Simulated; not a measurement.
Response to strain in TaN

Consider TaN in the rock salt structure (space group Fm-3m, No. 225; relaxed with 0.1 eV smearing).

```yaml
crystal:
  lattice:
    - [0.00000, 2.20876, 2.20876]
    - [2.20876, 0.00000, 2.20876]
    - [2.20876, 2.20876, 0.00000]
  atoms:
    - { symbol: N, position: [0.00000, 0.00000, 0.00000] }
    - { symbol: Ta, position: [0.50000, 0.50000, 0.50000] }
```

Cartesian axes are those of the cell as printed.

Strains are applied to the cell and any free atomic positions relax; under biaxial strain the out-of-plane vector relaxes too.

Method: PBE/PAW, no spin-orbit coupling.

Notes on the quantities. energy relative to the base: free energy F; pressure: mean of the normal stresses, compression positive.

| change | energy relative to the base | pressure | volume per atom | space group |
|---|---|---|---|---|
| base | 0 meV/atom | 0.0 GPa | 10.78 Å³ | Fm-3m (No. 225) |
| biaxial strain +0.78 %, plane normal [001], relaxed out of plane | +3.1 meV/atom | -3.9 GPa | 10.91 Å³ | I4/mmm (No. 139) |
| biaxial strain +1.99 %, plane normal [001], relaxed out of plane | +19 meV/atom | -9.2 GPa | 11.12 Å³ | I4/mmm (No. 139) |
| biaxial strain −1.10 %, plane normal [110], relaxed out of plane | +3.9 meV/atom | 3.6 GPa | 10.67 Å³ | Immm (No. 71) |
| isotropic strain −1.45 % | +22 meV/atom | 15.9 GPa | 10.31 Å³ | Fm-3m (No. 225) |
| isotropic strain +3.04 % | +83 meV/atom | -24.2 GPa | 11.79 Å³ | Fm-3m (No. 225) |
| uniaxial strain ε_xx = −4.28 % | +52 meV/atom | 17.6 GPa | 10.31 Å³ | I4/mmm (No. 139) |
| tensor shear ε_xy = −0.18 % | 0.0 meV/atom | 0.0 GPa | 10.78 Å³ | Immm (No. 71) |
| tensor shear ε_yz = +0.16 % | 0.0 meV/atom | 0.0 GPa | 10.78 Å³ | Immm (No. 71) |
| tensor shear ε_xz = −1.08 % | +0.9 meV/atom | 0.1 GPa | 10.77 Å³ | Immm (No. 71) |

Stability against distortions was not tested. All final runs are without spin polarisation. This is not the structure that TaN has at room temperature and ambient pressure.
